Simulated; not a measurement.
## Several settings converged on a (001) slab of Hf (cut from a parent of space group no. 194; 4 atoms in the cell)

```
Hf
1.0
    3.20595     0.00000     0.00000
   -1.60298     2.77643     0.00000
    0.00000     0.00000    21.61289
Hf
4
Cartesian
  1.60298   0.92548   7.00001
  0.00000   1.85096   9.53760
  1.60298   0.92548  12.07519
  0.00000   1.85096  14.61289
```

Base method: PBE (plane waves, PAW).

Base settings: basis.ecutwfc = 420 eV; kpoints.mp_grid.grid = 11 11 1; hamiltonian.xc = pbe; hamiltonian.pseudopotentials = {kind: paw} (the program's default PAW files); scf.occupations.method = fermi_dirac; scf.occupations.width = 0.1 eV.

The count of work is k-points × plane waves × bands × iterations; it is no time. 

**The vacuum**

The mesh stays at the base's, so the ladder's end is converged at best in this setting alone.

Only quantities that move along the ladder and can be compared are tabulated.

| vacuum between outermost atoms (Å) | free energy less the last step's (meV/atom) | largest difference of a force vector from the last step's (eV/Å) | count of work / last |
|---|---|---|---|
| 3.0 | -408.15 | 1.247 | 0.36 |
| 4.0 | -179.67 | 1.055 | 0.39 |
| 5.0 | -57.16 | 0.430 | 0.38 |
| 6.0 | -14.80 | 0.157 | 0.41 |
| 7.0 | -2.92 | 0.048 | 0.44 |
| 8.0 | -0.57 | 0.018 | 0.42 |
| 10.0 | -0.03 | 0.003 | 0.53 |
| 12.0 | 0.00 | 0.000 | 0.59 |
| 14.0 | 0.00 | 0.000 | 0.58 |
| 17.0 | 0.00 | 0.000 | 0.66 |
| 20.0 | 0.01 | 0.000 | 0.83 |
| 25.0 | 0.01 | 0.000 | 0.98 |
| 30.0 | 0.00 | 0.000 | 1.0 |

Smallest vacuum between outermost atoms (Å) that holds the free energy within 2 meV/atom of the last step, with all finer ones: 8.0, at 0.42 of the last step's count of work; the step before is off by 2.9 meV/atom.

Smallest vacuum between outermost atoms (Å) that holds the forces within 0.01 eV/Å of the last step, with all finer ones: 10.0; the step before is off by 0.018 eV/Å.

**The depth of the slab**

On the (001) slab of Hf (cut from a parent of space group no. 194; 2 atoms in the cell), and deeper slabs.

Surface energy = (E_slab − N e_bulk)/2A, with e_bulk from the bulk crystal on its finest mesh (392 k-points); errors per atom of slab and bulk, whose meshes differ, grow with N.

The mesh stays at the base's, so the ladder's end is converged at best in this setting alone.

Only quantities that move along the ladder and can be compared are tabulated.

```tsv
atoms	unrelaxed surface energy (J/m²)	count of work / last
2	1.778	0.060
4	1.805	0.15
6	1.803	0.32
8	1.803	0.51
10	1.803	0.73
12	1.803	1.0
```

Smallest size that holds the unrelaxed surface energy within 0.01 J/m² of the last step, with all finer ones: 4, at 0.15 of the last step's count of work; the step before is off by 0.025 J/m².

On the base run: the starting cell has typed, rounded lattice constants, without a prior relaxation at this level. The slab is cut from that crystal, and its faces are unrelaxed. Its lattice was rescaled by up to half a per cent.

Left out of this page: 1 run of the series outside the window shown, repeating another row's setting, or not comparable.

Keys are those of the program.
